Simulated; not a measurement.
## BaTiO3, alloy series

Start from BaTiO₃ (space group P4mm, No. 99).

BaTiO$_{3}$ has the tetragonal space group P4mm (No. 99), Pearson symbol tP5. Conventional cell: a = 3.973 Å, b = 3.973 Å, c = 4.112 Å, α = 90.00°, β = 90.00°, γ = 90.00°. Ti on 1b is coordinated by 1 O at 1.822 Å and 4 O at 1.993 Å and 1 O at 2.291 Å (octahedral). Ba on 1a has 12 O at 2.794–2.925 Å (cuboctahedral). O1 on 1b is surrounded by 1 Ti at 1.822 Å and 1 Ti at 2.291 Å and 4 Ba at 2.814 Å (octahedral). O2 on 2c has 2 Ti at 1.993 Å and 4 Ba at 2.794–2.925 Å (octahedral). (Neighbours: up to the widest gap in distance over summed covalent radii, below 1.35, at either atom; cation-cation and far metal-metal contacts left out.)

The other end (x = 1) is BaCaO3 (space group P4mm, No. 99; ferromagnetic; a hypothetical phase, not in the database extracts checked): 17.83 Å³/atom, gap zero; this end may not be an ambient phase.

Ca replaces a fraction x of Ti with no oxygen removed, so the lower charge of Ca leaves holes in the oxygen states; these cells are hypothetical. Each row is one starting cell (x, atoms in the cell, starting space group or random), fully relaxed.

Calculations: r2SCAN, PAW, 500 eV (no spin-orbit coupling), earlier PAW set.

Notes on the quantities. mixing energy: to 0.01 eV only: unlike meshes or grids; against an end that may be hypothetical; deviation of the volume from the linear: Vegard-type) interpolation.

```csv
change,largest site moment,shortest interatomic distance,mixing energy,deviation of the volume from the linear
base,0.00 μB,1.822 Å,–,–
"x(Ca) = 0.5, 10 atoms, P4mm (arrangement A)",0.57 μB,1.870 Å,+0.01 eV/atom,-4.1 %
"x(Ca) = 0.5, 10 atoms, Amm2",0.46 μB,[?],[?],-3.3 %
"x(Ca) = 0.5, 10 atoms, P4mm (arrangement B)",0.46 μB,1.807 Å,-0.06 eV/atom,-0.9 %
```

Some entries are withheld; estimate them.


- x(Ca) = 0.5, 10 atoms, Amm2, shortest interatomic distance: 1.913 Å
- x(Ca) = 0.5, 10 atoms, Amm2, mixing energy: -0.05 eV/atom

Other magnetic orders, which the real material may have, were not ruled out. Each cell is one ordered arrangement of few atoms, which overstates ordering effects compared with a random alloy. The Amm2 cell and P4mm (arrangement B) have the same Ca/Ti order: the first relaxed to a nonpolar P4/mmm structure, while the second stayed polar and lies lower in energy. Arrangement A also relaxed to P4/mmm. Phonons were not computed for these cells. No Hubbard U is applied, and correlation can decide whether such a compound is a metal. Spin-polarised in the final run: Ba2CaTiO6 and BaCaO3; the other runs are not.
